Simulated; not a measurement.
Take InAs in the zinc blende structure (space group F-43m, No. 216; a = 6.109 Å) as the base. Axes: x, y, z lie along the cube axes.

Calculations: r2SCAN (PAW; 500 eV plane waves; no spin-orbit coupling).

Strains are applied to the cell and any free atomic positions relax; under stress the whole cell relaxes.

One change was made to it. Results:

The energy goes up by 85 meV/atom; the band gap changes from 0.08 eV to zero; the volume per atom grows by 1.35 Å³ (28.50 Å³ → 29.85 Å³).

Question: Name the change that was made.
A) tensor shear ε_xz = +2.76 %
B) uniaxial stress, 8 GPa tension along z
C) isotropic strain +2.79 %

Answer: B, uniaxial stress, 8 GPa tension along z. For comparison, the energy relative to the base in the other runs: isotropic strain +2.79 % gives +32 meV/atom; tensor shear ε_xz = +2.76 % gives +10 meV/atom.

A case with no gap was solved on a k-mesh chosen for an insulator, which is coarse for it. Beyond what the load breaks, stability against distortions was not tested. All final runs are without spin polarisation. Gaps under 0.05 eV, about the width of the smearing, are given as zero. The zero or small gap of InAs can change with the level of theory.
